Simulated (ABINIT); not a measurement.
ABINIT run on NiO (P1, 2 atoms in the cell): self-consistent single point.

Set up with PBEsol-D3(BJ), PAW (JTH v2.0 PBE PAW, files made for PBE) (plane waves; ABINIT).

```
NiO
1.0
    0.00000     2.08930     2.08930
    2.08930     0.00000     2.08930
    2.08930     2.08930     0.00000
O Ni
1 1
Cartesian
  2.06066   2.07926   2.10570
  0.02864   0.01004  -0.01639
```
Moments meant for the start (each program seeds them in its own way; μB, in the order of the atoms O Ni): 0.0 2.0.

Reference input (self-consistent single point, DFT, PBEsol, plane waves, PAW (JTH v2.0 PBE PAW, files made for PBE)): pseudos = [O.GGA_PBE-JTH.xml, Ni.GGA_PBE-JTH.xml]; ecut = 816 eV; pawecutdg = 1633 eV; ixc = -116133; nsppol = 2; occopt = 3; tsmear = 0.00183747 Ha; ngkpt = 5 5 5; nshiftk = 1; shiftk = 0 0 0; potentials = JTH v2.0 PBE PAW; nband = 18. This run's input differs from it in these lines:

```diff
@@ -18,2 +18,4 @@
 ixc -116133
+vdw_xc 7
+vdw_tol 1.0e-10
 nsppol 2
```

Output, abridged:

```
                         0.01600    0.01600    0.01600    0.01600    0.01600    0.01600
                         0.01600    0.01600    0.01600    0.01600    0.01600    0.01600
                         0.01600    0.01600    0.01600    0.01600    0.01600    0.01600
   [... 5 lines left out ...]
                       outvars : Printing only first  50 k-points.
             xred      5.0837500000E-01  4.9947100000E-01  4.8681900000E-01
                       9.9162500000E-01  5.2900000000E-04  1.3181000000E-02
            znucl        8.00000   28.00000

 Perdew, Burke & Ernzerhof SOL
 J. P. Perdew, A. Ruzsinszky, G. I. Csonka, O. A. Vydrov, G. E. Scuseria, L. A. Constantin, X. Zhou, and K. Burke, Phys. Rev. Lett. 100, 136406 (2008)
 Perdew, Burke & Ernzerhof SOL
 J. P. Perdew, A. Ruzsinszky, G. I. Csonka, O. A. Vydrov, G. E. Scuseria, L. A. Constantin, X. Zhou, and K. Burke, Phys. Rev. Lett. 100, 136406 (2008)

 chkinp : ERROR -
  Van der Waals DFT-D correction (vdw_xc= 7) only available for the following XC functionals:
      GGA-PBE, GGA-BLYP, GGA-BP86, mGGA-TPSS, GGA-RevPBE, PBE0
  Action: change your pseudopotential file.

--- !ERROR
src_file: m_chkinp.F90
src_line: 4218
mpi_rank: 0
message: |
    Checking consistency of input data against itself gave 1 inconsistency.
    The details of the problem can be found above (or in output or log file).
    In parallel, the details might not even be printed there. Then, try running in sequential to see the details.
...

 abinit_abort: decision taken to exit. Check above messages for more info
Abort(13) on node 0 (rank 0 in comm 0): application called MPI_Abort(MPI_COMM_WORLD, 13) - process 0

 chkinp : ERROR -
  Van der Waals DFT-D correction (vdw_xc= 7) only available for the following XC functionals:
      GGA-PBE, GGA-BLYP, GGA-BP86, mGGA-TPSS, GGA-RevPBE, PBE0
  Action: change your pseudopotential file.

--- !ERROR
src_file: m_chkinp.F90
src_line: 4218
mpi_rank: 0
message: |
    Checking consistency of input data against itself gave 1 inconsistency.
    The details of the problem can be found above (or in output or log file).
    In parallel, the details might not even be printed there. Then, try running in sequential to see the details.
...
```

The program stopped before any SCF iteration. 

The starting cell comes from a database of published, mostly measured structures (it also holds non-ambient and calculated ones), without a prior relaxation at this level. Its atoms were displaced at random from the sites of space group no. 225. The potentials were made for another functional than the one used.

The input check refused D3(BJ) with PBEsol, so this run gave no energy, forces or moments.
